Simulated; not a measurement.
YN under load (space group I4/mmm), r2SCAN, rigid bands. Condition of this run: biaxial stress in (001) of -3 GPa (compression positive) (the target of the relaxation). Band gap 0.50 eV, N_c = 6.43e18 cm⁻³ and N_v = 1.59e19 cm⁻³ at 300 K, conductivity masses along z (a = (0.00, 2.45, 2.42) Å; b = (2.45, 0.00, 2.42) Å; c = (2.45, 2.45, 0.00) Å) of 0.382 mₑ (electrons) and 0.244 mₑ (holes). Take k_BT = 0.02585 eV.

Find the intrinsic carrier density and the intrinsic Fermi level.

n_i = √(N_c N_v) exp(−E_g/2k_BT) = 1.01e19 × exp(−9.67) = 6.4e14 cm⁻³. The level lies (k_BT/2) ln(N_v/N_c) = 12 meV from mid-gap (positive towards the conduction band). Each 0.1 eV added to the gap lowers n_i by a factor of 6.9.

What thermal injection velocity √(2k_BT/πm) limits a ballistic channel along the direction named?

8.70e6 cm/s for electrons and 1.09e7 cm/s for holes, a ratio of √(m_h/m_e) = 0.799, for dilute carriers.

What built-in voltage has an abrupt junction with N_A = 1e17 and N_D = 1e17 cm⁻³, all dopants ionised?

V_bi = E_g/e − (k_BT/e) ln(N_c N_v/(N_A N_D)) = 0.50 − 0.02585 × 9.23 = 0.26 V, for the computed gap.

Rigid bands with the computed gap; masses take one relaxation time for all states. Spin-orbit coupling is left out; where it splits the top of the valence band, N_v and the p-type Seebeck coefficient come out somewhat high without it. Geometry: cell and atoms relaxed with PBEsol.
